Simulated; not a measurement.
**Element substitutions in HfO2**

The reference is HfO2 (space group P4_2/nmc, No. 137; a = 3.568 Å, c = 5.167 Å).

Each row replaces one element on all its sites; cell and atoms are relaxed.

Levels (PAW, earlier PAW set): PBEsol (420 eV, no SOC); r2SCAN (500 eV, without spin-orbit coupling).

Pressures by level, all at the geometries relaxed with PBEsol:

| case | PBEsol | r2SCAN |
|---|---|---|
| base | 0.0 GPa | 2.1 GPa |
| O → Cl | 0.0 GPa | 5.8 GPa |
| Hf → Al | 0.0 GPa | -0.8 GPa |

The magnetic state is the one reached from the starting moments; the real material's order can differ, and small cells can't hold many antiferromagnetic ones. Single points use the geometry relaxed with PBEsol. Their cutoffs differ, which shifts pressures a little. Stability against distortions was not tested. As relaxed here, HfCl2 and AlO2 are hypothetical phases, not in the database extracts checked. Spin-polarised in the final run: PBEsol HfCl2 and r2SCAN HfCl2; the other runs are not. HfCl2 (to Fm-3m) changed shape or symmetry markedly on relaxing and may have left the parent's structure type. This is not the structure that HfO2 has at room temperature and ambient pressure.
